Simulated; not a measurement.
Ti on the B site + N vacancy in zinc-blende BN (the name describes the start): one set of geometries, relaxed with PBE, evaluated (PAW, plane waves to 420 eV, 500 eV under r2SCAN) with PBE, r2SCAN.

Details: 64-site cell; 2×2×2 shifted k-points; start: the B site; N 1.57 Å away; charged states image-corrected; no Hubbard U; corrections reach 1.7 eV, so highly charged states may be off by several tenths; relaxed from one start, so a lower configuration may exist; flagged in the runs: a strain field that reaches the edge of the cell.

```tsv
quantity	PBE	r2SCAN
host gap (eV)	4.46	(withheld)
ε(+2/+1) above the VBM (eV)	0.99	(withheld)
ε(+1/0) above the VBM (eV)	2.04	not settled
largest moment on one atom at charge +1 (μB)	0.38	(withheld)
```

Task: Given the lower rungs, what does r2SCAN give?

Result: 
- host gap (eV), r2SCAN: 4.99
- ε(+2/+1) above the VBM (eV), r2SCAN: 1.14
- largest moment on one atom at charge +1 (μB), r2SCAN: 0.40

The program is a first-principles code.
